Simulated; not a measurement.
**Cu2ZnSnS4: stress against strain**

Cu2ZnSnS4 (I-4, 20.436 Å³/atom and stress up to 0.01 GPa in the relaxed cell, c along z) under a strain ε along a (axis x), the other axes held. PBE in a plane-wave DFT program (PAW, default set), 420 eV, 9×9×9 Γ-centred mesh, Fermi-Dirac smearing 0.05 eV; ions are relaxed, or left where forces stay under 0.02 eV/Å, within the symmetry of each cell. Stress is positive for a compressed cell.

Here s stands for strain and y for stress xx.

| strain (%) | stress xx (GPa) |
|---|---|
| -3.00 | ? |
| -1.50 | 1.41 |
| -0.75 | 0.69 |
| 0.00 | 0.00 |
| 0.75 | -0.69 |
| 1.50 | -1.35 |

Taking a straight line for y over the 5 complete rows: Means: s 0, y 0.012. About the means, the sum of products is -5.1750 and the sum of squares of s is 5.6250; the slope is their ratio. Least squares gives y = 0.012 - 0.9200·s. Residuals (row less fit): 0.018, -0.012, -0.012, -0.012, 0.018; standard error 0.019 (degrees of freedom: 3). The slope gives the elastic constant C11 = 92.0 ± 0.8 GPa (± standard error of the fit, which holds the terms cut off).

Question: Predict the withheld y at s = -3.00 from the fit, and compare with the calculation.

Answer: y = 0.012 - 0.9200 × (-3.00) = 2.772 GPa. The calculation gives 2.88 GPa, 0.108 GPa above the prediction (2.6 % of the range of y in the table). The row lies outside the fitted rows, so this is an extrapolation. From the scatter of the fitted rows alone, a prediction at this place has a standard error of 0.032 GPa, so the miss is 3.4 times that.

A polynomial of degree 2 through the 8 other runs of the series gives 2.88 there, so most of the miss is curvature that the fit leaves out. This level leaves no gap over 0.05 eV at strain 0.00, 0.75, 1.50 %. The start is a measured cell from the literature; how it stands against other phases or cation orders wasn't checked. Rows are the converged runs of the series near zero and its far end; series whose fitted rows scatter by over a few per cent of the range, as at a crossing or softening among them, aren't shown in this form, nor equations of state whose B0' disagrees with the runs' pressures. Most that stay on the fit to the last digits aren't either.
